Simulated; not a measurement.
# NbSi2, point defects

Base system: an 18-atom supercell of NbSi₂ (space group P6_222, No. 180) at its relaxed geometry.

```
CELL_PARAMETERS angstrom
      7.21562    -4.16594     0.00000
      2.40521     4.16594     0.00000
      0.00000     0.00000     6.61827
ATOMIC_POSITIONS crystal
  Nb 0.25000 0.25000 0.00000
  Nb 0.75000 0.75000 0.00000
  Nb 0.00000 0.50000 0.33333
  Nb 0.50000 0.00000 0.33333
  Nb 0.75000 0.25000 0.66667
  Nb 0.25000 0.75000 0.66667
  Si 0.92035 0.23896 0.00000
  Si 0.42035 0.73896 0.00000
  Si 0.34069 0.50000 0.33333
  Si 0.84069 0.00000 0.33333
  Si 0.92035 0.76104 0.66667
  Si 0.42035 0.26104 0.66667
  Si 0.07965 0.76104 0.00000
  Si 0.57965 0.26104 0.00000
  Si 0.65931 0.50000 0.33333
  Si 0.15931 0.00000 0.33333
  Si 0.07965 0.23896 0.66667
  Si 0.57965 0.73896 0.66667
```

One neutral defect a cell, atoms relaxed at fixed cell.

All numbers come from DFT with PBE, PAW potentials and a 420 eV plane-wave cutoff, no spin-orbit coupling, earlier PAW set.

| variant | pressure | largest displacement of a host atom from its site in the perfect cell |
|---|---|---|
| perfect supercell | 0.0 GPa | – |
| V on a Nb site | -3.4 GPa | 0.06 Å |
| Nb on a Si site (antisite) | 6.6 GPa | 0.86 Å |
| Pb on a Si site, unshaken start | 8.7 GPa | 0.17 Å |
| Al on a Si site | 1.9 GPa | 0.08 Å |
| Si on a Nb site (antisite) | [?] | [?] |

Task: Complete the table.

Result: 
- Si on a Nb site (antisite), pressure: 0.5 GPa
- Si on a Nb site (antisite), largest displacement of a host atom from its site in the perfect cell: 0.38 Å

Other magnetic orders, which the real material may have, were not ruled out. In so small a cell the defect repeats every few ångströms: this is an ordered compound, not a dilute defect. The Pb defect started with all atoms on the perfect cell's sites, where this supercell leaves it no symmetry to hold the atoms; the other defects started slightly shaken. Starting moments died away, wholly or in part, for V on a Nb site; another magnetic solution may exist. Spin-polarised in the final run: V on a Nb site; the other runs are not. An odd electron count without spin: Nb7Si11, Nb6AlSi11 and Nb5Si13.
